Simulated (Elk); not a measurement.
A self-consistent single point of zinc-blende AlN with one atom displaced (R3m, 2 atoms in the cell) with Elk.

Level of theory: Elk with PBEsol, all-electron FP-LAPW, Elk's shipped species files, APW+lo basis with extra local orbitals.

The change in words: lattice scaled by 0.98; rgkmax: 8 → 10.58. Reference geometry:
```yaml
crystal:
  lattice:
    - [0.00000, 2.20095, 2.20095]
    - [2.20095, 0.00000, 2.20095]
    - [2.20095, 2.20095, 0.00000]
  atoms:
    - { symbol: Al, position: [0.00656, 0.00656, 0.00656] }
    - { symbol: N, position: [0.25000, 0.25000, 0.25000] }
```

Reference input (self-consistent single point, DFT, PBEsol, all-electron FP-LAPW, Elk's shipped species files, APW+lo basis with extra local orbitals): xctype = 22; rgkmax = 8; swidth = 0.00183747 Ha; ngridk = 4 4 4; gmaxvr = 16 1/bohr; nxlo = 2; lorbcnd = true; rmtscf = 0.82; lmaxi = 3; maxscl = 100. This run's input differs from it in these lines:

```diff
@@ -7,3 +7,3 @@
 rgkmax
-  8.0
+  10.58
 
@@ -31,5 +31,5 @@
 avec
-    0.0000000000    4.1591927140    4.1591927140
-    4.1591927140    0.0000000000    4.1591927140
-    4.1591927140    4.1591927140    0.0000000000
+    0.0000000000    4.0760088597    4.0760088597
+    4.0760088597    0.0000000000    4.0760088597
+    4.0760088597    4.0760088597    0.0000000000
```

Log, with long lists cut:

```
│ Self-consistent loop started │
│ Loop number : 1 │
 total energy                :     -300.370606643
│ Loop number : 2 │
 total energy                :     -300.307774581
RMS change in Kohn-Sham potential (target) :    1.659117855     (  0.1000000000E-05)
Absolute change in total energy (target)   :   0.6283206173E-01 (  0.1000000000E-03)
│ Loop number : 3 │
 total energy                :     -300.267631723
RMS change in Kohn-Sham potential (target) :    1.621729029     (  0.1000000000E-05)
Absolute change in total energy (target)   :   0.5585087280E-01 (  0.1000000000E-03)
│ Loop number : 4 │
   [... lines left out ...]
Absolute change in total energy (target)   :    14141.15099     (  0.1000000000E-03)
│ Loop number : 98 │
 total energy                :     -1176.78387819
RMS change in Kohn-Sham potential (target) :    60.91709904     (  0.1000000000E-05)
Absolute change in total energy (target)   :    2734.736886     (  0.1000000000E-03)
│ Loop number : 99 │
 total energy                :     -3865.06724340
RMS change in Kohn-Sham potential (target) :    133.3800356     (  0.1000000000E-05)
Absolute change in total energy (target)   :    2004.599144     (  0.1000000000E-03)
│ Loop number : 100 │
Reached self-consistent loops maximum

Energies :
 Fermi                       :      1.17709555705
 total energy                :     -868.978470986

Density of states at Fermi energy :    107.0728961
 (states/Hartree/unit cell)

Estimated indirect band gap :   0.2853975195E-02
 from k-point      7 to k-point      2
Estimated direct band gap   :   0.1401930673E-01
 at k-point     17

Charges :
 core                        :    6.000000000
 valence                     :    14.00000000
 interstitial                :    3.584784957
 muffin-tins (core leakage)
  species :    1 (Al)
   atom    1                 :    10.63679046     (  0.3895122109E-02)
  species :    2 (N)
   atom    1                 :    5.778424578     (  0.4912069936E-05)
 total in muffin-tins        :    16.41521504
 total calculated charge     :    19.97717390
 total charge                :    20.00000000
 error                       :   0.2282610178E-01

│ Self-consistent loop stopped │
```

The run diverged and stopped unconverged after 100 iterations. The total energy still jumped by thousands of hartree between loops, and eigenvalues fell far below the lowest linearisation energy, which marks spurious states. The last energy, Fermi level, gap and charges therefore have no physical meaning. The reference input, with rgkmax 8 and the unscaled lattice, converged in 16 iterations. 

The starting cell has typed, rounded lattice constants, without a prior relaxation at this level. Its lattice was rescaled by up to half a per cent. One atom was moved a little off its site on purpose. For this run, on top of that: lattice scaled by 0.98.

Cost on one core of a shared machine: roughly 9 min.
